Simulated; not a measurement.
By hand: formation energy of NiTe (Pmma) from the elements

We look at the formation energy of NiTe (Pmma) from the elements. Reaction: Te (P3₁21) + Ni (fcc) → NiTe (Pmma). A negative value means that the right-hand side lies lower. The value is per atom of the solid.

NiTe (Pmma), 4 atoms in the cell; this is a structure built by hand that this text hasn't matched to a measured one; metallic (partly filled levels) with PBE; spin state with PBE: no moments. Conventional cell: a = 3.6851 Å, b = 3.1779 Å, c = 6.5665 Å, α = β = γ = 90.00°.

Ni (fcc, Fm-3m), 1 atom in the cell; spin state with PBE: net moment 0.6 μB a cell.

The program with PAW potentials; structures come from PBE+D3(BJ) relaxations, nuclei static, no net charge. The program runs with its default PAW set. Other levels take these structures. The lattices are those relaxed with PBE+D3(BJ), so at other levels the solids can be strained, which adds to the spread. The runs are scalar-relativistic, without spin-orbit coupling. The d electrons get no Hubbard U. No search over spin orders was made beyond those shown.

Total energies of the cells in eV, at zero smearing width. They compare only within one column; the weights balance every element.

```
cell         atoms  weight    PBE+D3(BJ)           LDA
-----------  -----  ------  ------------  ------------
NiTe (Pmma)      4    +3/2  -25641.08869  -25201.00380
Te (P3₁21)       3      −1  -20941.18671  -20481.58620
Ni (fcc)         1      −3   -5840.19243   -5773.36029
```

PBE+D3(BJ): 3/2 × (-25641.08869) − (-20941.18671) − 3 × (-5840.19243) = 0.131 eV; dividing by 6 atoms gives 0.02 eV/atom.

LDA: 3/2 × (-25201.00380) − (-20481.58620) − 3 × (-5773.36029) = 0.161 eV; dividing by 6 atoms gives 0.03 eV/atom.

What follows from the PBE+D3(BJ) value: A formula unit of NiTe has 2 atoms, so it forms with 0.0218 × 2 = 0.044 eV, or 4.2 kJ/mol at 96.485 kJ/mol per eV.
